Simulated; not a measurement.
Start from Nb in the bcc (W type) structure (space group Im-3m, No. 229; a = 3.273 Å; relaxed with 0.1 eV smearing). Axes: x, y, z lie along the cube axes.

Calculations: PBEsol, scalar-relativistic without spin-orbit coupling, earlier PAW set.

Strains are applied to the cell and any free atomic positions relax.

One change was made to it. Results:

The energy rises by 7.9 meV/atom; the pressure (mean of the normal stresses, compression positive) goes from zero to -4.1 GPa.

Which of these changes matches the shifts?
A. isotropic strain +2.07 %
B. tensor shear ε_xy = −3.44 %
C. uniaxial strain ε_zz = +2.39 %
D. strain tensor (xx, yy, zz, yz, xz, xy) = (−0.92, +0.42, +0.05, −1.16, −0.05, −1.24) %
E. tensor shear ε_xy = −2.03 %

C, uniaxial strain ε_zz = +2.39 %. For comparison, the energy relative to the base in the other runs: tensor shear ε_xy = −2.03 % gives +1.3 meV/atom; tensor shear ε_xy = −3.44 % gives +4.1 meV/atom; strain tensor (xx, yy, zz, yz, xz, xy) = (−0.92, +0.42, +0.05, −1.16, −0.05, −1.24) % gives +1.8 meV/atom; isotropic strain +2.07 % gives +36 meV/atom.

Stability against distortions was not tested. The final runs are not spin-polarised.
